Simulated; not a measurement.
Thickness series in MoTe2

Base system: MoTe2 in the 2H-MoS2 type structure (space group P6_3/mmc, No. 194; a = 3.4966 Å, c = 13.6958 Å; layered, stacked along the Cartesian z axis).

Free-standing slabs (3 atom(s) a layer) normal to the stacking axis with 15 Å of vacuum; in-plane cell relaxed.

The values are results of PBE-D3(BJ) (PAW, no spin-orbit coupling), not measurements.

Notes on the quantities. excess energy per area of both faces: slab less bulk energy over the cell's area: twice a surface energy.

```json
[
 {"change": "base", "gap character": "–", "smallest direct gap": "1.03 eV", "excess energy per area of both faces": "–", "in-plane lattice parameter a": "3.497 Å"},
 {"change": "1 layer", "gap character": "direct at K", "smallest direct gap": "–", "excess energy per area of both faces": "0.60 J/m²", "in-plane lattice parameter a": "3.504 Å"},
 {"change": "2 layers", "gap character": "indirect, Γ → K–Γ (44 % along)", "smallest direct gap": "1.14 eV", "excess energy per area of both faces": "0.62 J/m²", "in-plane lattice parameter a": "3.500 Å"},
 {"change": "3 layers", "gap character": "indirect, Γ → K–Γ (40 % along)", "smallest direct gap": "1.11 eV", "excess energy per area of both faces": "0.63 J/m²", "in-plane lattice parameter a": "3.499 Å"},
 {"change": "4 layers", "gap character": "indirect, Γ → K–Γ (40 % along)", "smallest direct gap": "1.10 eV", "excess energy per area of both faces": "0.63 J/m²", "in-plane lattice parameter a": "3.498 Å"}
]
```

The excess energy carries the mismatch between the slab's and the bulk's meshes. Spin-orbit coupling, missing from the scalar runs, can matter with Te. No phonon test of stability was made. The program warned that a D3 coordination switch lies within reach, so dispersion energies are less smooth here. Labels are those of the standard path for the cell's own space group.
